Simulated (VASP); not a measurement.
TiN: energy against the displacement of an atom

TiN (rock salt, Fm-3m, 9.105 Å³/atom and stress up to 0.08 GPa in the relaxed cell, cube axes along x, y and z) under a displacement u of the N atom at (2.088, 2.088, 2.088) Å, one of 2 in the cell, and of all its periodic images, along (1, 1, 1). LDA in VASP (plane waves, PAW), 600 eV, 18×18×18 Γ-centred mesh, Methfessel-Paxton smearing 0.10 eV; the cell and the other atoms are held.

Here q stands for square of the displacement and y for E less E0.

| square of the displacement (Å²) | E less E0 (meV/cell) |
|---|---|
| 0.0000 | 0.0 |
| 0.0004 | 2.4 |
| 0.0016 | 9.7 |
| 0.0049 | 29.7 |
| 0.0324 | ? |

Fit y of the 4 rows that show it with a straight line. Means: q 0.0017250, y 10.45. About the means, the sum of products is 0.089905 and the sum of squares of q is 1.4827e-5; the slope is their ratio. Least squares gives y = -0.01 + 6063·q. Residuals (row less fit): 0.01, -0.02, 0.01, 0.00; standard error 0.01 (degrees of freedom: 2). The runs give the same energy for u and −u. Twice the slope is the force constant of this zone-centre displacement, 12.13 ± 0.01 eV/Å².

Predict the withheld y at q = 0.0324 from the fit, and compare with the calculation.

y = -0.01 + 6063 × 0.0324 = 196.43 meV/cell. The calculation gives 192.4 meV/cell, 4.03 meV/cell below the prediction (2.1 % of the range of y in the table). The row lies outside the fitted rows, so this is an extrapolation. The scatter of the fitted rows lies at the last printed digit.

A polynomial of degree 2 through the 6 other runs of the series gives 192.5 there, so most of the miss is curvature that the fit leaves out. In a metal these values are sensitive to mesh and smearing; energies are taken to zero smearing, stresses follow the free energy. The runs aren't spin-polarised. For TiN: the electron count is odd and the run is not spin-polarised, which forces a metal. Rows are the converged runs of the series near zero and its far end, less any whose ions stayed unrelaxed beside relaxed ones; series whose fitted rows scatter by over a few per cent of the range, as at a crossing or softening among them, aren't shown in this form. Most that stay on the fit to the last digits aren't either.
